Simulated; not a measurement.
# C54 TiSi2 (1 0 0) on silicon (0 0 1), As on 2 of 5 substrate sites at each interface (film strained to the substrate, faces as cut)

A periodic stack without vacuum, C54 TiSi2 (1 0 0) on silicon (0 0 1), As on 2 of 5 substrate sites at each interface (film strained to the substrate, faces as cut): substrate slab Si56As4, film Si32Ti16, surface cells [[-3, -1], [-1, -2]] and [[-2, -1], [0, -1]], film strained by +1.0 and +4.6 %, faces Si/Si and SiTi/SiTi as cut (like faces can put a slab off its formula).

The start was prepared with a machine-learned potential, and the result is one local minimum, with the in-plane cell held and forces under 0.04 eV/Å; the film can end far from its bulk form.

The numbers are results of PBE (plane waves to 420 eV, PAW), not measurements. Spin–orbit coupling is left out; the runs are not spin-polarised; PBE gaps are too small against experiment. Its k-point mesh 3×3×1, Fermi–Dirac width 0.05 eV.

| Item | Result |
|---|---|
| interface area | 74.8 Å² |
| period | 26.49 Å |
| gaps between the outermost planes at the two interfaces | 1.31 and 1.23 Å |
| Si–Ti contacts across the interfaces within 1.22 times the sum of covalent radii | 12, mean 2.78 Å |
| Si–Si contacts across the interfaces within 1.22 times the sum of covalent radii | 6, mean 2.53 Å |
| As–Si contacts across the interfaces within 1.22 times the sum of covalent radii | 5, mean 2.62 Å |
| As–Ti contacts across the interfaces within 1.22 times the sum of covalent radii | 3, mean 2.86 Å |
| hole barrier (PBE) | 0.39 eV |
| electron barrier (PBE) | 0.22 eV |

```yaml
crystal:
  lattice:
    - [8.64808, 0.00239, 0.12340]
    - [0.00010, 8.64776, -0.15000]
    - [-0.20929, -3.79715, 26.56129]
  atoms:
    - { symbol: Si, position: [0.85740, 0.61865, 0.08200] }
    - { symbol: Si, position: [0.46749, 0.81851, 0.08162] }
    - { symbol: Si, position: [0.66144, 0.21464, 0.07300] }
    - { symbol: Si, position: [0.27342, 0.41636, 0.07239] }
    - { symbol: Si, position: [0.07962, 0.01964, 0.08271] }
    - { symbol: As, position: [0.68274, 0.73074, 0.02607] }
    - { symbol: As, position: [0.25658, 0.85514, 0.02529] }
    - { symbol: Si, position: [0.47021, 0.28803, 0.01509] }
    - { symbol: Si, position: [0.01705, 0.42469, 0.03536] }
    - { symbol: Si, position: [0.91846, 0.16137, 0.03544] }
    - { symbol: Si, position: [0.96720, 0.36726, 0.17904] }
    - { symbol: Si, position: [0.56018, 0.56507, 0.18306] }
    - { symbol: Si, position: [0.76570, 0.96923, 0.18124] }
    - { symbol: Si, position: [0.37287, 0.17344, 0.18328] }
    - { symbol: Si, position: [0.16734, 0.76703, 0.18168] }
    - { symbol: Si, position: [0.75526, 0.43869, 0.13020] }
    - { symbol: Si, position: [0.36567, 0.63745, 0.12952] }
    - { symbol: Si, position: [0.56805, 0.04742, 0.12942] }
    - { symbol: Si, position: [0.18061, 0.24726, 0.13001] }
    - { symbol: Si, position: [0.96769, 0.84247, 0.13114] }
    - { symbol: Si, position: [0.86472, 0.71886, 0.28459] }
    - { symbol: Si, position: [0.46493, 0.91866, 0.28416] }
    - { symbol: Si, position: [0.66815, 0.32087, 0.28525] }
    - { symbol: Si, position: [0.26095, 0.51933, 0.28566] }
    - { symbol: Si, position: [0.06412, 0.11885, 0.28469] }
    - { symbol: Si, position: [0.66483, 0.79268, 0.23251] }
    - { symbol: Si, position: [0.26619, 0.99434, 0.23274] }
    - { symbol: Si, position: [0.46544, 0.39580, 0.23611] }
    - { symbol: Si, position: [0.06404, 0.59215, 0.23258] }
    - { symbol: Si, position: [0.86727, 0.19444, 0.23228] }
    - { symbol: Si, position: [0.96216, 0.47032, 0.38987] }
    - { symbol: Si, position: [0.56395, 0.67162, 0.38768] }
    - { symbol: Si, position: [0.76029, 0.07128, 0.38741] }
    - { symbol: Si, position: [0.36157, 0.26759, 0.38685] }
    - { symbol: Si, position: [0.16509, 0.86980, 0.38833] }
    - { symbol: Si, position: [0.76610, 0.54543, 0.33711] }
    - { symbol: Si, position: [0.36386, 0.74516, 0.33611] }
    - { symbol: Si, position: [0.56370, 0.14438, 0.33534] }
    - { symbol: Si, position: [0.16058, 0.34458, 0.33696] }
    - { symbol: Si, position: [0.96364, 0.94397, 0.33672] }
    - { symbol: Si, position: [0.86240, 0.83494, 0.48935] }
    - { symbol: Si, position: [0.45589, 0.02366, 0.49340] }
    - { symbol: Si, position: [0.65594, 0.41590, 0.49043] }
    - { symbol: Si, position: [0.26623, 0.61077, 0.49007] }
    - { symbol: Si, position: [0.05756, 0.21003, 0.49304] }
    - { symbol: Si, position: [0.65659, 0.90105, 0.43950] }
    - { symbol: Si, position: [0.26149, 0.09669, 0.44005] }
    - { symbol: Si, position: [0.46343, 0.49171, 0.43714] }
    - { symbol: Si, position: [0.06436, 0.69659, 0.44055] }
    - { symbol: Si, position: [0.86107, 0.29177, 0.44081] }
    - { symbol: As, position: [0.97883, 0.61983, 0.58242] }
    - { symbol: As, position: [0.56798, 0.79541, 0.59199] }
    - { symbol: Si, position: [0.77210, 0.22520, 0.59985] }
    - { symbol: Si, position: [0.35096, 0.35797, 0.60143] }
    - { symbol: Si, position: [0.13055, 0.87154, 0.59957] }
    - { symbol: Si, position: [0.75070, 0.65498, 0.53360] }
    - { symbol: Si, position: [0.34815, 0.84059, 0.54218] }
    - { symbol: Si, position: [0.55860, 0.25113, 0.54629] }
    - { symbol: Si, position: [0.16764, 0.43162, 0.54159] }
    - { symbol: Si, position: [0.96249, 0.04447, 0.55026] }
    - { symbol: Si, position: [0.89358, 0.87533, 0.69665] }
    - { symbol: Si, position: [0.43641, 0.38214, 0.69749] }
    - { symbol: Si, position: [0.06421, 0.37040, 0.69477] }
    - { symbol: Si, position: [0.55253, 0.86011, 0.70408] }
    - { symbol: Si, position: [0.82859, 0.14444, 0.74331] }
    - { symbol: Si, position: [0.33348, 0.64902, 0.74092] }
    - { symbol: Si, position: [0.13263, 0.14763, 0.74323] }
    - { symbol: Si, position: [0.64884, 0.63684, 0.74338] }
    - { symbol: Si, position: [0.89311, 0.41410, 0.78637] }
    - { symbol: Si, position: [0.38664, 0.92038, 0.78701] }
    - { symbol: Si, position: [0.07520, 0.91823, 0.78550] }
    - { symbol: Si, position: [0.57519, 0.41168, 0.78714] }
    - { symbol: Si, position: [0.81052, 0.61341, 0.65783] }
    - { symbol: Si, position: [0.27887, 0.15875, 0.65507] }
    - { symbol: Si, position: [0.18240, 0.59986, 0.66149] }
    - { symbol: Si, position: [0.67890, 0.05090, 0.65723] }
    - { symbol: Si, position: [0.88044, 0.95441, 0.87319] }
    - { symbol: Si, position: [0.39126, 0.45763, 0.87458] }
    - { symbol: Si, position: [0.08653, 0.46086, 0.87362] }
    - { symbol: Si, position: [0.57162, 0.96121, 0.87424] }
    - { symbol: Si, position: [0.79365, 0.21980, 0.92253] }
    - { symbol: Si, position: [0.31635, 0.72465, 0.91665] }
    - { symbol: Si, position: [0.16548, 0.24312, 0.92332] }
    - { symbol: Si, position: [0.64842, 0.73622, 0.91614] }
    - { symbol: Si, position: [0.93652, 0.46969, 0.95337] }
    - { symbol: Si, position: [0.41253, 0.98510, 0.96406] }
    - { symbol: Si, position: [0.01854, 0.03226, 0.95365] }
    - { symbol: Si, position: [0.54362, 0.52526, 0.96478] }
    - { symbol: Si, position: [0.82679, 0.68386, 0.83142] }
    - { symbol: Si, position: [0.32169, 0.19020, 0.83051] }
    - { symbol: Si, position: [0.13942, 0.68948, 0.83069] }
    - { symbol: Si, position: [0.64257, 0.18611, 0.83042] }
    - { symbol: Ti, position: [0.23295, 0.88504, 0.69525] }
    - { symbol: Ti, position: [0.74360, 0.36581, 0.69491] }
    - { symbol: Ti, position: [0.98525, 0.64401, 0.74095] }
    - { symbol: Ti, position: [0.48002, 0.14252, 0.73721] }
    - { symbol: Ti, position: [0.23586, 0.41683, 0.78355] }
    - { symbol: Ti, position: [0.73450, 0.91340, 0.78580] }
    - { symbol: Ti, position: [0.97921, 0.10297, 0.65179] }
    - { symbol: Ti, position: [0.49566, 0.60205, 0.65080] }
    - { symbol: Ti, position: [0.23256, 0.96305, 0.87832] }
    - { symbol: Ti, position: [0.73089, 0.45842, 0.87931] }
    - { symbol: Ti, position: [0.98400, 0.73390, 0.92095] }
    - { symbol: Ti, position: [0.47947, 0.23162, 0.92067] }
    - { symbol: Ti, position: [0.23505, 0.51609, 0.96798] }
    - { symbol: Ti, position: [0.72241, 0.99236, 0.96870] }
    - { symbol: Ti, position: [0.98112, 0.18870, 0.83316] }
    - { symbol: Ti, position: [0.48196, 0.68668, 0.83012] }
```
